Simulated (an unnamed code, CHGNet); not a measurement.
**L1₀ (CuAu-type) FePd: properties by level of theory**

| level (code) | lattice parameter a (Å) | c axis length (Å) |
|---|---|---|
| CHGNet 0.3.0 | 2.782 | [?] |
| BLYP (unnamed code) | [?] | 3.832 |
| r²SCAN+rVV10 (unnamed code) | 2.695 | [?] |

Problem. What belongs in the gaps?

Solution. 
- CHGNet 0.3.0, c axis length (Å): 3.582
- BLYP (unnamed code), lattice parameter a (Å): 2.761
- r²SCAN+rVV10 (unnamed code), c axis length (Å): 3.725

The unnamed code's density-functional and Hartree–Fock values are scalar-relativistic unless marked +SOC, with PAW data made under PBE.

Spin-polarised runs: BLYP (parallel moments), r²SCAN+rVV10 (parallel moments).

Computed values are for the static lattice.
